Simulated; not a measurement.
Take Au in the fcc (Cu type) structure (space group Fm-3m, No. 225; relaxed with 0.1 eV smearing) as the base.

```xyz
1
Lattice="0.0000 2.0789 2.0789 2.0789 0.0000 2.0789 2.0789 2.0789 0.0000" Properties=species:S:1:pos:R:3 pbc="T T T"
Au     0.0000     0.0000     0.0000
```

Cartesian axes are those of the cell as printed.

Level of theory: PBE (plane waves to 420 eV, PAW, spin-orbit coupling left out).

For the base:

- Shortest interatomic distance: 2.940 Å

Now apply this change: compressive biaxial strain of 2.50 % in the plane normal to [111], as in epitaxy on a mismatched substrate; the out-of-plane cell vector and the atoms relax.

Task: What happens to the shortest interatomic distance?

Result: The shortest interatomic distance decreases by 0.0735 Å, from 2.940 Å to 2.867 Å.

Task: What happens to the energy relative to the base?

Result: The energy grows by 10 meV/atom.

Task: What does the calculation give for the in-plane stress after the change?

Result: The mean in-plane stress (compression positive) amounts to +4.2 GPa.

Stability against distortions was not tested.

The program is a code for electronic structure.
